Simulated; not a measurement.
**A direct hop of interstitial Be in zinc-blende AlP, charge state +2**

Defect migration in zinc-blende AlP: interstitial Be, charge state +2. Level of theory: PBE, PAW (plane waves to 420 eV).

64-site cell at the relaxed PBE lattice, a 2×2×2 k-point mesh shifted by half a step, smearing 0.01 eV, spin-restricted, no finite-size correction. Energies are static. The charge state is imposed; whether it is stable for some Fermi level was not computed. Sites that were not tried may lie lower.

Barriers: single points on a 3×3×3 k-point mesh shifted by half a step at the bands' geometries.

```json
[
 {"Route": "a direct jump of one Be atom", "Start site over the lowest site run (eV)": "0.00", "Hop (Å)": "3.88", "Forward barrier (eV)": "1.09", "Backward barrier (eV)": "1.09", "Neighbours at the start": "6 Al at 2.85; 4 P at 2.30 Å", "Neighbours at the saddle": "Al at 2.28, Al at 2.68, 2 Al at 2.70; P at 2.35, 2 P at 2.36 Å", "Saddle order": "inconclusive, on a symmetry element", "Forward, on the band's own sampling (eV)": "1.09"}
]
```

Paths come from CI-NEB runs.  A band can be held on a symmetry element, so unchecked saddle points there may be too high.

The whole set of runs took about 4 core-hours (a rough figure).
